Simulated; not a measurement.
CoSi, response to strain

Start from CoSi (space group P2_13, No. 198; a = 4.4311 Å; non-magnetic). Axes: x, y, z lie along the cube axes.

Strains are applied to the cell and any free atomic positions relax; under biaxial strain the out-of-plane vector relaxes too.

The values are results of an electronic-structure code, PBE, PAW, cutoff 420 eV, no spin-orbit coupling, earlier PAW set, not measurements.

Notes on the quantities. pressure: mean of the normal stresses, compression positive; energy relative to the base: free energy F.

```json
[
 {"case": "base", "pressure": "0.0 GPa", "energy relative to the base": "0 meV/atom", "shortest interatomic distance": "2.317 Å", "space group": "P2_13 (No. 198)"},
 {"case": "biaxial strain −1.04 %, plane normal [111], relaxed out of plane", "pressure": "3.0 GPa", "energy relative to the base": "+3.1 meV/atom", "shortest interatomic distance": "2.301 Å", "space group": "R3 (No. 146)"},
 {"case": "uniaxial strain ε_xx = −5.35 %", "pressure": "14.6 GPa", "energy relative to the base": "+43 meV/atom", "shortest interatomic distance": "2.244 Å", "space group": "P2_12_12_1 (No. 19)"},
 {"case": "uniaxial strain ε_xx = +3.67 %", "pressure": "-6.9 GPa", "energy relative to the base": "+15 meV/atom", "shortest interatomic distance": "2.331 Å", "space group": "P2_12_12_1 (No. 19)"},
 {"case": "uniaxial strain ε_zz = −0.58 %", "pressure": "1.3 GPa", "energy relative to the base": "+0.4 meV/atom", "shortest interatomic distance": "2.313 Å", "space group": "P2_12_12_1 (No. 19)"},
 {"case": "uniaxial strain ε_zz = +2.59 %", "pressure": "-5.1 GPa", "energy relative to the base": "+7.6 meV/atom", "shortest interatomic distance": "2.329 Å", "space group": "P2_12_12_1 (No. 19)"},
 {"case": "tensor shear ε_xz = −2.70 %", "pressure": "0.5 GPa", "energy relative to the base": "+12 meV/atom", "shortest interatomic distance": "2.285 Å", "space group": "P2_1 (No. 4)"},
 {"case": "tensor shear ε_yz = −2.32 %", "pressure": "0.4 GPa", "energy relative to the base": "+8.8 meV/atom", "shortest interatomic distance": "2.289 Å", "space group": "P2_1 (No. 4)"}
]
```

Whether these cells are dynamically stable was not tested. Seeded moments were not kept for the base. All final runs are without spin polarisation.
